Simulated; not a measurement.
## Band gap of MoS2 (P6₃/mmc, No. 194, 6 atoms in the cell; start mp-1018809) at several levels of theory

This is not molybdenite, the common 2H phase with the same space group: here the Mo atoms of neighbouring layers lie directly above each other, whereas in molybdenite Mo lies above S. No measured value is used here.

| level (code) | value (eV) |
|---|---|
| dielectric-dependent PBEsol hybrid | 1.62 |
| HSE06 | 1.81 |
| PBE0 | 2.49 |
| r²SCAN0 | (withheld) |

### Question
Fill in the missing entries.

### Answer

- r²SCAN0, value (eV): 2.55

Computed values are for a static lattice. Levels without +SOC have no spin–orbit coupling; where heavier elements are present it shifts gaps, mostly down, and can invert bands. The crystal itself was run without spin with dielectric-dependent PBEsol hybrid, HSE06, PBE0, r²SCAN0; a magnetic state was not tried in these runs. The dielectric-dependent PBEsol hybrid took an exact-exchange fraction of 0.089 (1/ε∞ as computed). Values are at the PBEsol cell (a = 3.14 Å, c = 13.04 Å); the gap depends on the layer spacing. Cutoffs differ between the levels. The program's density-functional and Hartree–Fock values are scalar-relativistic unless marked +SOC, with PAW data made under PBE.

A start named mp-… is a Materials Project structure, which need not be a measured phase.
